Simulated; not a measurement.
## SiS2 (Ibam, No. 72): properties by level of theory

```json
[
 {"level (code)": "PBE", "bulk modulus B0 (GPa)": "1.18", "cohesive energy (eV/atom)": "4.24", "band gap (eV)": "2.77"},
 {"level (code)": "PBEsol", "bulk modulus B0 (GPa)": "3.51", "cohesive energy (eV/atom)": "4.56", "band gap (eV)": "2.69"},
 {"level (code)": "r²SCAN", "bulk modulus B0 (GPa)": "5.80", "cohesive energy (eV/atom)": "4.28", "band gap (eV)": "3.17"}
]
```

Computed values are for a static lattice.  Band gaps are at the measured cell; bulk moduli and cohesive energies are at each level's own relaxed cell. Cutoffs differ between the levels. The program's density-functional and Hartree–Fock values are scalar-relativistic unless marked +SOC, with PAW data made under PBE.

Caveats: the bulk modulus is −V dP/dV from two relaxed cells at ±2 % in volume (PBE, PBEsol, r²SCAN); the cell is over a tenth larger than the published one: SiS2 is built of chains held together by dispersion, which PBE without a correction largely misses (PBE). The program's density-functional and Hartree–Fock values are scalar-relativistic unless marked +SOC, with PAW data made under PBE.

Unless a cell is named, each level is at its own relaxed cell (PBE 32.89, PBEsol 26.15, r²SCAN 26.53 Å³/atom).

Free atoms are spin-polarised, in the lowest state found; at levels without +SOC their spin–orbit coupling is left out.

The program is a first-principles code.
